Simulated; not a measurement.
Base system: Al in the fcc (Cu type) structure (space group Fm-3m, No. 225; a = 3.994 Å; relaxed with 0.1 eV smearing). Axes: x, y, z lie along the cube axes.

Level of theory: DFT with r2SCAN, PAW potentials and a 500 eV plane-wave cutoff, without spin-orbit coupling.

Now apply this change: tensor shear ε_xy = +0.86 % (engineering shear γ = 0.0172), atoms relaxed at fixed cell.

Task: Predict the new energy relative to the base.

Result: The energy grows by 0.6 meV/atom.

Task: How does this affect the stress?

Result: The stress (xx, yy, zz, yz, xz, xy; compression positive) amounts to (0.0, 0.0, 0.0, 0.0, 0.0, -0.7) GPa.

The cells carry an imposed strain or load. No phonon test of stability was made.
